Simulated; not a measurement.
# C: uniaxial strain ε_xx = +0.79 %

Consider C in the diamond structure (space group Fd-3m, No. 227; a = 3.560 Å). Axes: x, y, z lie along the cube axes.

The change: the cell is stretched by 0.79 % along x with no lateral relaxation; the atoms relax in the strained cell.

Calculations: r2SCAN (plane waves to 500 eV, PAW, spin-orbit coupling left out), earlier PAW set. Settings: 16×16×16 k-points, 0.05 eV Fermi–Dirac smearing.

* **Volume per atom**: 5.69 Å³ (base 5.64 Å³)
* **Shortest interatomic distance**: 1.546 Å (base 1.542 Å)
* **Energy relative to the base (free energy F)**: +1.2 meV/atom
* **Pressure (mean of the normal stresses, compression positive)**: -3.48 GPa (base 0.00 GPa)
* **Band gap**: 4.24 eV (base 4.36 eV)
* **Gap character**: indirect, Γ → Γ–X (75 % along)
* **Smallest direct gap**: 5.79 eV (base 5.89 eV)
* **Electron mass (principal values)**: 0.28, 0.28, 1.5 mₑ (off the special points) (base 0.28, 0.28, 1.6 mₑ (off the special points))
* **Valence-band top at Γ (three highest levels, from the VBM)**: 0.00, 0.00, -0.13 eV (base 0.00, 0.00, 0.00 eV)
* **Valley order (the lowest conduction-band minima on the path, energy above the VBM, named in the base's zone)**: a point along [010], about 1.3 Å⁻¹ from Γ 4.24 eV; a point along [100], about 1.3 Å⁻¹ from Γ 4.43 eV (base a point along ⟨100⟩, about 1.3 Å⁻¹ from Γ 4.36 eV)
* **Stress (xx, yy, zz, yz, xz, xy; compression positive)**: (-8.68, -0.88, -0.88, 0.00, 0.00, 0.00) GPa

Final structure:

```
CELL_PARAMETERS angstrom
      0.00000     1.78014     1.78014
      1.79420     0.00000     1.78014
      1.79420     1.78014     0.00000
ATOMIC_POSITIONS crystal
  C  0.50000 0.50000 0.50000
  C  0.75000 0.75000 0.75000
```

Masses are band curvatures over ±0.01 Å⁻¹ around the edge, taken as the lowest point sampled on the k-path. The path's steps are about twice as coarse in the strained cell, so the valley's position is approximate and the small difference in the heavy electron mass may come from the sampling, not the strain. Whether these cells are dynamically stable was not tested. k-point labels follow each cell's own Brillouin zone.

The program is an electronic-structure code.
